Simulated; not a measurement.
Functionals compared on H on the 1x1 (10-10) surface of wurtzite ZnO (cut with top plane O + Zn), one in a 2x1 cell, started at the site 'hollow O', in the program (plane waves, PAW). The structure was relaxed with PBE; the other rows are single points on it, each with its references at the same level. Cutoff 420 eV (500 eV for r2SCAN). The points keep PBE's geometry, so the relaxation of a polaron and the settling of charge on one site are left out.

Set-up: 33 atoms, 9.4 Å thick at the start under the adsorbate (thin: gaps and levels are the slab's own); mesh 3x4x1; 0.01 eV smearing; dipole correction on; 16 atoms held, the rest relaxed; no symmetry held; spin-polarised, no spin-orbit, no U, no dispersion correction. The starting moment vanished. At the end it is bonded to O. In PBE it is, or lies within 0.03 eV of, the lowest of the starts that converged. These notes are the PBE run's. r2SCAN: The program's check for a lower electronic state was not made. Adsorption energies are against ½ H2(g). A negative adsorption energy means that the adsorbate is more stable on the surface than in its reference.

| functional | adsorption energy (eV) | magnetic moment of the cell (μB) | rough cost of the single point |
|---|---|---|---|
| PBE | -0.01 | 0.00 | – |
| RPBE | (withheld) | 0.00 | around 11 core-minutes (rough) |
| r2SCAN | 0.20 | 0.00 | about 24 core-minutes (a rough figure) |

### Question
Some entries are withheld; supply them.

### Answer

- RPBE, adsorption energy (eV): 0.12

The program is an electronic-structure code.
